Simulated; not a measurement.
Base system: TaCo3 in the Cu3Au type structure (space group Pm-3m, No. 221; a = 3.589 Å; non-magnetic).

Level of theory: PBEsol (PAW; 420 eV plane waves; spin-orbit coupling left out).

Base values:

| Property | Value |
|---|---|
| Lattice parameter a | 3.589 Å |

Perturbation: hydrostatic tension (pressure −2 GPa).

What happens to the lattice parameter a?

The lattice parameter a increases by 0.009 Å (3.589 Å → 3.598 Å).

Load acts through the strain it causes; cell and atoms are relaxed under it. Whether these cells are dynamically stable was not tested. Seeded moments were not kept for the base. All final runs are without spin polarisation.
